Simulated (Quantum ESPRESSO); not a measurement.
## A self-consistent single point of InAsPt₅ (P4/mmm, 7 atoms in the cell) with Quantum ESPRESSO

Level of theory: PBEsol, GBRV 1.5 ultrasoft (PBESOL) pseudopotentials (plane waves; Quantum ESPRESSO).

Input:

```fortran
&CONTROL
 calculation = 'scf'
 prefix = 'scf'
 outdir = './work'
 pseudo_dir = './'
 tprnfor = .true.
 tstress = .true.
/
&SYSTEM
 ibrav = 6
 celldm(1) = 7.479091916
 celldm(3) = 1.76287374314
 nat = 7
 ntyp = 3
 ecutwfc = 40
 ecutrho = 320
 occupations = 'smearing'
 smearing = 'fd'
 degauss = 0.0073499
/
&ELECTRONS
 conv_thr = 1.0e-11
 mixing_beta = 0.7
/
ATOMIC_SPECIES
In   114.8180  in_pbesol_v1.4.uspp.F.UPF
As    74.9216  as_pbesol_v1.uspp.F.UPF
Pt   195.0840  pt_pbesol_v1.4.uspp.F.UPF
ATOMIC_POSITIONS {angstrom}
In    1.978882500    1.978882500    0.000000000
As    0.000000000    0.000000000    3.488520000
Pt    0.000000000    1.978882500    1.993689180
Pt    0.000000000    1.978882500    4.983350820
Pt    1.978882500    0.000000000    1.993689180
Pt    1.978882500    0.000000000    4.983350820
Pt    0.000000000    0.000000000    0.000000000
K_POINTS {automatic}
6 6 3  1 1 1
```

Output (repeated stretches shortened):

```
     G-vector sticks info
     --------------------
     sticks:   dense  smooth     PW     G-vecs:    dense   smooth      PW
     Sum        1433     717    213                71275    25209    4065

     bravais-lattice index     =            6
     lattice parameter (alat)  =       7.4791  a.u.
     unit-cell volume          =     737.5098 (a.u.)^3
     number of atoms/cell      =            7
     number of atomic types    =            3
     number of electrons       =        98.00
     number of Kohn-Sham states=           59
     kinetic-energy cutoff     =      40.0000  Ry
     charge density cutoff     =     320.0000  Ry
     scf convergence threshold =      1.0E-11
     mixing beta               =       0.7000
     number of iterations used =            8  plain     mixing
     Exchange-correlation= SLA  PW   PSX  PSC
                           (   1   4  10   8   0   0   0)

     crystal axes: (cart. coord. in units of alat)
               a(1) = (   1.000000   0.000000   0.000000 )
               a(2) = (   0.000000   1.000000   0.000000 )
               a(3) = (   0.000000   0.000000   1.762874 )

     reciprocal axes: (cart. coord. in units 2 pi/alat)
               b(1) = (  1.000000  0.000000  0.000000 )
               b(2) = (  0.000000  1.000000  0.000000 )
               b(3) = (  0.000000  0.000000  0.567256 )

     ./in_pbesol_v1.4.uspp.F.UPF
     Pseudo is Ultrasoft + core correction, Zval = 13.0
     Using radial grid of  889 points,  6 beta functions with:
     Q(r) pseudized with  6 coefficients,  rinner =    1.400   1.400   1.400
                                                       1.400   1.400

     ./as_pbesol_v1.uspp.F.UPF
     Pseudo is Ultrasoft + core correction, Zval =  5.0
     Using radial grid of  875 points,  6 beta functions with:
     Q(r) pseudized with  8 coefficients,  rinner =    1.300   1.300   1.300
                                                       1.300   1.300

     ./pt_pbesol_v1.4.uspp.F.UPF
     Pseudo is Ultrasoft + core correction, Zval = 16.0
     Using radial grid of  985 points,  6 beta functions with:
     Q(r) pseudized with  8 coefficients,  rinner =    1.300   1.300   1.300
                                                       1.300   1.300

     atomic species   valence    mass     pseudopotential
     In               13.00   114.81800     In( 1.00)
     As                5.00    74.92160     As( 1.00)
     Pt               16.00   195.08400     Pt( 1.00)

     16 Sym. Ops., with inversion, found

   Cartesian axes

     site n.     atom                  positions (alat units)
         1        In     tau(   1) = (   0.5000000   0.5000000   0.0000000  )
         2        As     tau(   2) = (   0.0000000   0.0000000   0.8814369  )
         3        Pt     tau(   3) = (   0.0000000   0.5000000   0.5037412  )
         4        Pt     tau(   4) = (   0.0000000   0.5000000   1.2591326  )
         5        Pt     tau(   5) = (   0.5000000   0.0000000   0.5037412  )
         6        Pt     tau(   6) = (   0.5000000   0.0000000   1.2591326  )
         7        Pt     tau(   7) = (   0.0000000   0.0000000   0.0000000  )

     number of k points=    12  Fermi-Dirac smearing, width (Ry)=  0.0073
                       cart. coord. in units 2pi/alat
        k(    1) = (   0.0833333   0.0833333   0.0945426), wk =   0.1481481
        k(    2) = (   0.0833333   0.0833333  -0.2836278), wk =   0.0740741
        k(    3) = (   0.0833333   0.2500000   0.0945426), wk =   0.2962963
   [... 9 lines left out ...]

     Dense  grid:    71275 G-vectors     FFT dimensions: (  45,  45,  75)

     Smooth grid:    25209 G-vectors     FFT dimensions: (  32,  32,  54)

     Initial potential from superposition of free atoms

     starting charge      93.9997, renormalised to      98.0000

     negative rho (up, down):  9.421E-01 0.000E+00

     Self-consistent Calculation

     iteration #  1     ecut=    40.00 Ry     beta= 0.70
     Davidson diagonalization with overlap
     ethr =  1.00E-02,  avg # of iterations =  2.2

     negative rho (up, down):  8.308E-01 0.000E+00

     total energy              =   -1220.77082340 Ry
     estimated scf accuracy    <      10.39427986 Ry

     iteration #  2     ecut=    40.00 Ry     beta= 0.70
     Davidson diagonalization with overlap
     ethr =  1.00E-02,  avg # of iterations =  3.0

     negative rho (up, down):  8.406E-01 0.000E+00

     total energy              =   -1214.31566633 Ry
     estimated scf accuracy    <      66.06708592 Ry

     iteration #  3     ecut=    40.00 Ry     beta= 0.70
     Davidson diagonalization with overlap
     ethr =  1.00E-02,  avg # of iterations =  2.8

     negative rho (up, down):  8.630E-01 0.000E+00

     total energy              =   -1225.15243605 Ry
     estimated scf accuracy    <      10.62479585 Ry

   [... 10 blocks of this kind left out ...]

     iteration # 14     ecut=    40.00 Ry     beta= 0.70
     Davidson diagonalization with overlap
     ethr =  1.75E-13,  avg # of iterations =  4.1

     negative rho (up, down):  8.674E-01 0.000E+00

     total energy              =   -1226.09525632 Ry
     estimated scf accuracy    <          1.3E-11 Ry

     iteration # 15     ecut=    40.00 Ry     beta= 0.70
     Davidson diagonalization with overlap
     ethr =  1.00E-13,  avg # of iterations =  1.0

     negative rho (up, down):  8.674E-01 0.000E+00

     End of self-consistent calculation

          k = 0.0833 0.0833 0.0945 (  3161 PWs)   bands (ev):

   -33.2749 -33.2616 -33.2579 -33.2426 -33.1515 -33.1031 -33.0975 -33.0423
   -32.9339 -32.9295 -32.9170 -32.9124 -32.7977 -32.7969 -32.7916   5.2379
     5.2658   5.2942   5.3015   5.3026   5.7771   9.9920  11.1353  12.9779
    13.1656  13.6250  13.8597  14.0762  14.3196  14.5004  14.5707  14.8023
    14.8511  16.2077  16.6876  16.8622  16.9741  17.2892  17.4279  17.4736
    17.5486  17.9887  18.1276  18.3323  18.5209  18.6943  18.9156  19.4893
    19.6882  20.4472  21.3593  22.2754  23.3624  23.9250  24.9780  25.2926
    25.4041  26.1081  27.9593

          k = 0.0833 0.0833-0.2836 (  3176 PWs)   bands (ev):

   -33.2683 -33.2683 -33.2517 -33.2489 -33.1664 -33.0954 -33.0845 -33.0446
   -32.9341 -32.9294 -32.9167 -32.9128 -32.7973 -32.7965 -32.7956   5.2400
     5.2658   5.2946   5.2995   5.3007   5.8607   9.4700  11.5782  12.8939
    13.1244  13.3714  14.1089  14.2270  14.2639  14.6652  15.0832  15.1846
    15.4377  15.4580  15.9534  16.4592  16.7075  16.8348  17.2285  17.4997
    17.6571  17.9731  18.0250  18.3968  18.4612  19.2045  19.4727  19.6133
    20.2870  21.4032  21.6090  21.7034  21.7351  23.3494  24.7763  25.0709
    26.8726  27.2156  27.4625

   [... 10 blocks of this kind left out ...]

     the Fermi energy is    19.8728 ev

!    total energy              =   -1226.09525632 Ry
     estimated scf accuracy    <          4.8E-14 Ry
     smearing contrib. (-TS)   =      -0.00383474 Ry
     internal energy E=F+TS    =   -1226.09142157 Ry

     The total energy is F=E-TS. E is the sum of the following terms:
     one-electron contribution =    -195.01109901 Ry
     hartree contribution      =     182.41576858 Ry
     xc contribution           =    -352.82926951 Ry
     ewald contribution        =    -860.66682163 Ry

     convergence has been achieved in  15 iterations

     negative rho (up, down):  8.674E-01 0.000E+00

     Forces acting on atoms (cartesian axes, Ry/au):

     atom    1 type  1   force =     0.00000000    0.00000000    0.00000000
     atom    2 type  2   force =     0.00000000    0.00000000    0.00000000
     atom    3 type  3   force =     0.00000000    0.00000000   -0.00219216
     atom    4 type  3   force =     0.00000000    0.00000000    0.00219216
     atom    5 type  3   force =     0.00000000    0.00000000   -0.00219216
     atom    6 type  3   force =     0.00000000    0.00000000    0.00219216
     atom    7 type  3   force =     0.00000000    0.00000000    0.00000000

     Total force =     0.004384     Total SCF correction =     0.000000

     negative rho (up, down):  8.674E-01 0.000E+00
          total   stress  (Ry/bohr**3)                   (kbar)     P=       73.38
   0.00049826   0.00000000   0.00000000           73.30        0.00        0.00
   0.00000000   0.00049826   0.00000000            0.00       73.30        0.00
   0.00000000   0.00000000   0.00049989            0.00        0.00       73.54

   JOB DONE.
```

The run converged in 15 iterations.

The starting cell comes from a database of computed structures (which also holds hypothetical and non-ambient phases and stackings), without a prior relaxation at this level. Its lattice was rescaled by a random factor within 2.5 % of one. Spin polarisation is off. With a pressure of about 7 GPa the cell is away from its equilibrium volume at this level.

Cost on one core of a shared machine: roughly 2 min.
